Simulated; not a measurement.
**A computed series for hypothetical CdI2 type SiO2: point defects**

Take a 12-atom supercell of SiO₂ in the CdI2 type structure (space group P-3m1, No. 164; a = 2.6700 Å, c = 4.5413 Å; a hypothetical phase, not in the database extracts checked; layered, stacked along the Cartesian z axis) at its relaxed geometry as the base.

One neutral defect a cell, atoms relaxed at fixed cell.

Computed with r2SCAN+rVV10/PAW, scalar-relativistic without spin-orbit coupling, earlier PAW set.

| variant | largest displacement of a host atom from its site in the perfect cell | pressure |
|---|---|---|
| perfect supercell | – | 0.0 GPa |
| Li interstitial (started 2.06 Å from the nearest host atom) | ? | ? |
| H interstitial (started 1.83 Å from the nearest host atom), symmetric start | 0.02 Å | 5.9 GPa |
| Bi on a Si site, symmetric start | 0.26 Å | 41.7 GPa |
| O interstitial (started 1.83 Å from the nearest host atom), symmetric start | 0.28 Å | 17.8 GPa |

Q: What belongs in the blanks?

A: 
- Li interstitial (started 2.06 Å from the nearest host atom), largest displacement of a host atom from its site in the perfect cell: 0.09 Å
- Li interstitial (started 2.06 Å from the nearest host atom), pressure: 17.6 GPa

Other spin states of the defect cells were not ruled out. The cell is small, so the values are those of an ordered compound at a high defect concentration; dilute-limit values will differ. The mesh was chosen for an insulator and is coarse for the gapless case. Defects with a symmetric start kept the site's symmetry and may sit on a saddle; the others started slightly shaken. Seeded moments were not kept for Li interstitial (started 2.06 Å from the nearest host atom) and Bi on a Si site.
